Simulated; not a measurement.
The density of states at the Fermi level in a series of structures.

Cell A: K(BC)3 (Pm-3n), 14 atoms in the cell; this is a structure built by hand that this text hasn't matched to a measured one, k-point mesh 8×8×8 on the run's own vectors.
```
KB3C3
1.0
    4.84731     0.00000     0.00000
    0.00000     4.84731     0.00000
    0.00000     0.00000     4.84731
K B C
2 6 6
Direct
  0.00000   0.00000   0.00000
  0.50000   0.50000   0.50000
  0.25000   0.50000   0.00000
  0.75000   0.50000   0.00000
  0.00000   0.25000   0.50000
  0.00000   0.75000   0.50000
  0.50000   0.00000   0.25000
  0.50000   0.00000   0.75000
  0.25000   0.00000   0.50000
  0.75000   0.00000   0.50000
  0.50000   0.25000   0.00000
  0.50000   0.75000   0.00000
  0.00000   0.50000   0.25000
  0.00000   0.50000   0.75000
```

Cell B: Ca(BC)3 (Pm-3n), 14 atoms in the cell; this is a structure built by hand that this text hasn't matched to a measured one, k-point mesh 8×8×8 on the run's own vectors.
```
CaB3C3
1.0
    4.78876     0.00000     0.00000
    0.00000     4.78876     0.00000
    0.00000     0.00000     4.78876
Ca B C
2 6 6
Cartesian
  0.00000   0.00000   0.00000
  2.39438   2.39438   2.39438
  1.19719   2.39438   0.00000
  3.59157   2.39438   0.00000
  0.00000   1.19719   2.39438
  0.00000   3.59157   2.39438
  2.39438   0.00000   1.19719
  2.39438   0.00000   3.59157
  1.19719   0.00000   2.39438
  3.59157   0.00000   2.39438
  2.39438   1.19719   0.00000
  2.39438   3.59157   0.00000
  0.00000   2.39438   1.19719
  0.00000   2.39438   3.59157
```

Cell C: Sr(BC)3 (Pm-3n), 14 atoms in the cell; this is a structure built by hand that this text hasn't matched to a measured one, k-point mesh 8×8×8 on the run's own vectors.
```
CELL_PARAMETERS angstrom
      4.87936     0.00000     0.00000
      0.00000     4.87936     0.00000
      0.00000     0.00000     4.87936
ATOMIC_POSITIONS crystal
  Sr 0.00000 0.00000 0.00000
  Sr 0.50000 0.50000 0.50000
  B  0.25000 0.50000 0.00000
  B  0.75000 0.50000 0.00000
  B  0.00000 0.25000 0.50000
  B  0.00000 0.75000 0.50000
  B  0.50000 0.00000 0.25000
  B  0.50000 0.00000 0.75000
  C  0.25000 0.00000 0.50000
  C  0.75000 0.00000 0.50000
  C  0.50000 0.25000 0.00000
  C  0.50000 0.75000 0.00000
  C  0.00000 0.50000 0.25000
  C  0.00000 0.50000 0.75000
```

Cell D: La(BC)3 (Pm-3n), 14 atoms in the cell; this is a structure built by hand that this text hasn't matched to a measured one, k-point mesh 8×8×8 on the run's own vectors.
```
LaB3C3
1.0
    4.90812     0.00000     0.00000
    0.00000     4.90812     0.00000
    0.00000     0.00000     4.90812
La B C
2 6 6
Cartesian
  0.00000   0.00000   0.00000
  2.45406   2.45406   2.45406
  1.22703   2.45406   0.00000
  3.68109   2.45406   0.00000
  0.00000   1.22703   2.45406
  0.00000   3.68109   2.45406
  2.45406   0.00000   1.22703
  2.45406   0.00000   3.68109
  1.22703   0.00000   2.45406
  3.68109   0.00000   2.45406
  2.45406   1.22703   0.00000
  2.45406   3.68109   0.00000
  0.00000   2.45406   1.22703
  0.00000   2.45406   3.68109
```

Plane-wave PAW calculations with the program, its default PAW set, cutoff 420 eV, 500 eV for r2SCAN. The structures are at rest with PBE; other levels are single points on them. Neutral cells; Fermi-Dirac smearing of at most 0.05 eV in the solids, energies taken to zero width. The lattices are those relaxed with PBE, so at other levels the solids can be strained, which adds to the spread. The structures are the rest points that the relaxations reached, not proven lowest. The runs are scalar-relativistic, without spin-orbit coupling. A dispersion term ran beside these levels; it doesn't touch the electrons. Both spins, broadened by a Gaussian of 0.2 eV on the run's mesh.

Task: What does r2SCAN give for the density of states at the Fermi level of each cell (states/eV per atom)?

Result: 
```
system      r2SCAN
------  ----------
A             0.25
B             0.13
C             0.14
D       0 (gapped)
```

With r2SCAN the value is lowest for D and highest for A.

Task: And at the other levels?

Result: 
```csv
cell,PBE
A,0.26
B,0.14
C,0.15
D,0 (gapped)
```

With PBE the value is lowest for D and highest for A.
